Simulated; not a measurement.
A periodic model of liquid or glassy (it is in mid-quench) Si₁₀Al₁₆O₄₄: The frame is taken from the quench, at a set temperature of 1350 K (mean kinetic temperature of the ramp that ends there 1381 K), run with the CHGNet potential and a short-range wall. O atoms were pushed apart under 1.9 Å during the dynamics, to hinder bonds among them. The volume is set by the preparation, not predicted. It is a model cell: composition and starting density were chosen by hand, and all elements were melted together. The stretch lasted under a few ps.

```
CELL_PARAMETERS angstrom
     10.00024     0.00000     0.00000
      0.00000    10.00024     0.00000
      0.00000     0.00000    10.00024
ATOMIC_POSITIONS crystal
  Si 0.47072 0.23299 0.07344
  Si 0.34168 0.95004 0.08661
  Si 0.39792 0.45013 0.60571
  Si 0.57779 0.78415 0.97934
  Si 0.06315 0.52768 0.25008
  Si 0.45895 0.22551 0.80447
  Si 0.94243 0.53091 0.52068
  Si 0.70840 0.63125 0.36887
  Si 0.27125 0.06285 0.37074
  Si 0.59344 0.08705 0.42816
  Al 0.89075 0.67766 0.12340
  Al 0.94979 0.33275 0.04697
  Al 0.29210 0.36103 0.31473
  Al 0.76968 0.90760 0.44738
  Al 0.01846 0.28564 0.79108
  Al 0.72811 0.13996 0.94868
  Al 0.40622 0.68916 0.75670
  Al 0.00523 0.78494 0.41225
  Al 0.86967 0.04852 0.21917
  Al 0.13251 0.48822 0.76062
  Al 0.97575 0.99550 0.68019
  Al 0.25315 0.97760 0.67653
  Al 0.52792 0.96041 0.72273
  Al 0.84829 0.86769 0.91837
  Al 0.15060 0.80629 0.88663
  Al 0.56736 0.37713 0.33464
  O  0.39251 0.42542 0.43921
  O  0.43960 0.08192 0.39102
  O  0.41401 0.30921 0.93858
  O  0.95608 0.51131 0.11169
  O  0.19339 0.43865 0.19388
  O  0.92124 0.21453 0.19208
  O  0.49956 0.65037 0.89853
  O  0.02892 0.67100 0.52719
  O  0.24127 0.41915 0.65846
  O  0.78250 0.00295 0.07056
  O  0.44719 0.59927 0.61295
  O  0.39034 0.09782 0.06019
  O  0.21674 0.96629 0.49694
  O  0.84234 0.69840 0.28417
  O  0.86672 0.25693 0.90327
  O  0.60635 0.53324 0.29054
  O  0.62996 0.23314 0.05204
  O  0.07119 0.14178 0.72739
  O  0.83052 0.98937 0.79436
  O  0.98930 0.45128 0.37717
  O  0.09508 0.38831 0.90400
  O  0.25980 0.90212 0.97347
  O  0.45682 0.30995 0.21694
  O  0.58880 0.90316 0.88292
  O  0.21615 0.20546 0.33539
  O  0.48377 0.84834 0.10253
  O  0.47121 0.33067 0.69887
  O  0.64020 0.24176 0.41485
  O  0.10793 0.88997 0.73775
  O  0.61704 0.00330 0.57152
  O  0.94320 0.91866 0.30821
  O  0.40243 0.85719 0.70750
  O  0.25264 0.95692 0.23135
  O  0.20703 0.66172 0.81038
  O  0.74631 0.73955 0.01973
  O  0.97695 0.44622 0.66338
  O  0.99917 0.77232 0.99058
  O  0.66105 0.76204 0.45239
  O  0.59335 0.14784 0.82598
  O  0.70962 0.02599 0.33269
  O  0.09598 0.68102 0.28209
  O  0.77932 0.54163 0.48837
  O  0.37447 0.09963 0.75099
  O  0.93984 0.91113 0.53240
```

Level of theory: PBE, scalar-relativistic without spin-orbit coupling (plane waves to 420 eV, PAW). Sampling: the zone centre alone; Fermi-Dirac width 0.1 eV; no spin polarisation.

Question: What static pressure (without the ions' kinetic part) does the frame have on this sampling and cutoff?

Answer: -0.10 GPa

Question: List the forces that the calculation returns.

Answer: 
```tsv
atom	Fx	Fy	Fz
Si1	1.59	1.55	-1.05
Si2	3.61	-0.52	7.16
Si3	-2.09	-2.72	0.44
Si4	-1.99	-3.75	2.24
Si5	1.81	-1.75	0.10
Si6	-0.99	-0.99	3.41
Si7	0.25	-0.90	-1.09
Si8	1.00	1.04	1.09
Si9	1.39	-3.87	-1.31
Si10	-0.74	2.25	0.54
Al11	0.56	1.64	-2.82
Al12	0.06	-0.99	1.76
Al13	-0.48	-1.64	-1.87
Al14	0.81	-1.37	0.64
Al15	-3.74	-1.61	-0.41
Al16	0.70	-1.03	-0.47
Al17	-1.38	-0.72	0.73
Al18	1.11	2.89	-3.94
Al19	-0.58	0.72	-0.63
Al20	0.78	4.84	1.52
Al21	-0.44	0.35	1.22
Al22	0.79	0.52	-0.78
Al23	3.05	4.32	1.88
Al24	-0.87	0.98	3.52
Al25	-1.63	-1.18	0.99
Al26	-0.57	-1.76	1.12
O27	1.55	-0.62	0.63
O28	-1.68	-0.69	-0.20
O29	-0.66	0.01	0.26
O30	-0.26	-0.58	0.48
O31	-1.03	1.09	1.25
O32	0.69	1.33	-2.14
O33	1.35	2.22	1.12
O34	-0.94	-3.52	2.88
O35	2.17	-0.03	-1.64
O36	1.12	-0.22	-2.86
O37	0.24	0.46	1.07
O38	0.21	0.23	0.35
O39	0.63	1.66	0.49
O40	-2.26	-1.49	1.39
O41	1.11	0.56	0.21
O42	1.24	1.74	-0.26
O43	-0.05	0.50	2.05
O44	-0.14	-1.44	-1.67
O45	1.54	-0.90	-0.32
O46	0.56	0.49	0.96
O47	-0.54	0.18	0.36
O48	-3.29	-2.00	-4.63
O49	-2.17	0.75	0.25
O50	1.47	1.75	-3.29
O51	-0.40	0.96	0.72
O52	-0.55	-0.17	-0.18
O53	0.71	5.49	-6.02
O54	-0.26	1.42	0.72
O55	0.61	0.52	0.58
O56	0.93	-0.05	-0.79
O57	-0.44	0.40	-1.26
O58	-3.61	-1.67	-1.17
O59	1.20	1.02	0.48
O60	1.23	-2.39	-0.80
O61	-1.03	0.10	-1.06
O62	0.39	-0.14	0.68
O63	-1.40	0.83	-1.07
O64	0.60	1.07	-0.54
O65	2.88	-1.88	-0.73
O66	0.60	-0.89	-0.25
O67	-0.47	0.39	-0.83
O68	1.09	-0.62	1.08
O69	-2.01	-2.54	-1.67
O70	-2.90	0.35	1.41
```
(forces in eV/Å)
